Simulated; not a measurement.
## (K,Na)(Nb,Ta)O3: K$_{2}$Na$_{2}$NbTa$_{3}$O$_{12}$

A 20-atom cell of (K,Na)(Nb,Ta)O3 started in the perovskite structure, site fractions K 0.500, Na 0.500, Nb 0.250, Ta 0.750, short-range order -0.33 among the nearest mixed sites (0 is random, a negative value favours unlike neighbours), space group P1 at the end.

Computed with PBE (plane waves to 420 eV, PAW). No spin–orbit coupling; the runs are not spin-polarised; PBE gaps are too small against experiment. Its k-point mesh 4×4×3, Fermi–Dirac width 0.01 eV.

The volume per atom is 12.90 Å³. The K–O bonds (within 1.22 times the sum of covalent radii) is 2.844 Å on average, from 2.768 to 2.911 (24) and the O–Ta bonds (within 1.22 times the sum of covalent radii) is 2.008 Å on average, from 1.902 to 2.135 (18). The Na–O bonds (within 1.22 times the sum of covalent radii) comes out as 2.698 Å on average, from 2.582 to 2.788 (12), the Na–Ta bonds (within 1.22 times the sum of covalent radii) comes out as 3.474 Å on average, from 3.373 to 3.592 (12) and the PBE gap over the mesh and listed points off it comes out as 2.23 eV.

```
K2Na2NbTa3O12
1.0
    3.99670     4.02909    -0.00199
   -4.00831     4.04066    -0.00438
    0.00240    -0.00642     7.98560
Na K Ta Nb O
2 2 3 1 12
Direct
  0.99091   0.97136   0.00488
  0.99100   0.97058   0.50560
  0.50107   0.49984   0.99934
  0.50102   0.49991   0.49964
  0.49770   0.99482   0.24993
  0.49833   0.98941   0.75002
  0.99875   0.49226   0.25307
  0.99951   0.48598   0.75330
  0.50648   0.01116   0.99717
  0.50649   0.01110   0.49715
  0.00370   0.51700   0.99668
  0.00365   0.51718   0.49693
  0.25021   0.76543   0.24664
  0.24918   0.76804   0.74683
  0.75895   0.25657   0.24683
  0.75967   0.25713   0.74703
  0.25579   0.26196   0.24642
  0.25639   0.26393   0.74665
  0.75504   0.76129   0.24627
  0.75402   0.76215   0.74657
```
